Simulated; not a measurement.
Take PtS2 in the CdI2 type structure (space group P-3m1, No. 164; a = 3.560 Å, c = 4.382 Å; layered; relaxed with 0.1 eV smearing) as the base. At this level the layers collapse towards each other: c is far shorter than in real PtS2, and the cell is metallic, where the real crystal is a semiconductor. The stress and stiffness asked for are those of this collapsed cell, not of real PtS2. Axes: x lies along a and z along c of the hexagonal cell.

Calculations: unnamed code, PBEsol-D3(BJ), PAW, cutoff 420 eV, spin-orbit coupling left out.

It is then changed as follows: an isotropic linear strain of −2.43 %; the atoms relax in the strained cell.

**Question.** Predict the stress tensor and what it implies for the stiffness.

**Answer.** Stress of the strained cell less that of the base (GPa, compression positive):
```
   11.0     0.0     0.0
    0.0    11.0     0.0
    0.0     0.0     6.0
```

Then B = −ΔP/(ΔV/V₀) with ΔV/V₀ = -0.0711 gives secant stiffness values (nonlinear terms included at this strain): B (at held cell shape, above the free-shape value) ≈ 131 GPa.

As a check, the harmonic strain energy −½ V₀ Δσ:ε is 34 meV/atom; the computed energy rise is 31 meV/atom.

Whether these cells are dynamically stable was not tested. The final runs are not spin-polarised.
